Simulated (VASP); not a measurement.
## Na2S: energy against strain

Na2S (antifluorite, Fm-3m, 23.406 Å³/atom and stress up to 0.22 GPa in the relaxed cell, cube axes along x, y and z) under an equal strain ε along x and y, with z held. PBE in VASP (plane waves, PAW), 480 eV, 8×8×8 Γ-centred mesh, Gaussian smearing 0.05 eV; ions are relaxed, or left where forces stay under 0.02 eV/Å, within the symmetry of each cell.

Here s stands for strain and y for E less E0.

| strain (%) | E less E0 (meV/atom) |
|---|---|
| -1.50 | 3.71 |
| -1.00 | 1.92 |
| -0.50 | 0.70 |
| 0.00 | 0.00 |
| 0.50 | -0.17 |
| 1.00 | 0.16 |
| 1.50 | 0.99 |
| 3.00 | ? |

The 7 complete rows are fitted with a parabola, y against s. Least squares gives y = 0.001 - 0.8964·s + 1.0433·s². Residuals (row less fit): 0.017, -0.021, -0.010, -0.001, 0.016, 0.012, -0.014; standard error 0.019 (degrees of freedom: 4). Twice the quadratic coefficient over the volume, 2 × 1.0433 meV × 10⁴ × 0.1602 / 23.406 Å³, is the elastic constants 2(C11 + C12) = 143 ± 1 GPa (± standard error of the fit, which holds the terms cut off).

**Question.** Estimate the missing y (s = 3.00); what did the run itself give?

**Answer.** y = 0.001 - 0.8964 × 3.0 + 1.0433 × 3.0² = 6.702 meV/atom. The calculation gives 6.25 meV/atom, 0.452 meV/atom below the prediction (7.0 % of the range of y in the table). The row lies outside the fitted rows, so this is an extrapolation. From the scatter of the fitted rows alone, a prediction at this place has a standard error of 0.072 meV/atom, so the miss is 6.3 times that.

A polynomial of degree 3 through the 12 other runs of the series gives 6.24 there, so most of the miss is curvature that the fit leaves out. Rows are the converged runs of the series near zero and its far end, less any whose ions stayed unrelaxed beside relaxed ones; series whose fitted rows scatter by over a few per cent of the range, as at a crossing or softening among them, aren't shown in this form. Most that stay on the fit to the last digits aren't either.
